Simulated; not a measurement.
The complex W vacancy + Os on the W site in bcc W (the W site; W 2.76 Å away) and its isolated parts, neutral cells.

All values below come from PBE, PAW (plane waves to 420 eV). Details: 54-site cell; 4×4×4 shifted k-points; no spin–orbit coupling; not converged in cell size; the relaxation kept the symmetry of the starting site.

| defect | charge | E_f, elements as references (eV) |
|---|---|---|
| W vacancy | 0 | 3.11 |
| Os on the W site | 0 | 0.73 |
| W vacancy + Os on the W site | 0 | 3.46 |

Binding energy, the parts less the complex: 3.11 + 0.73 − (3.46) = 0.38 eV, bound.
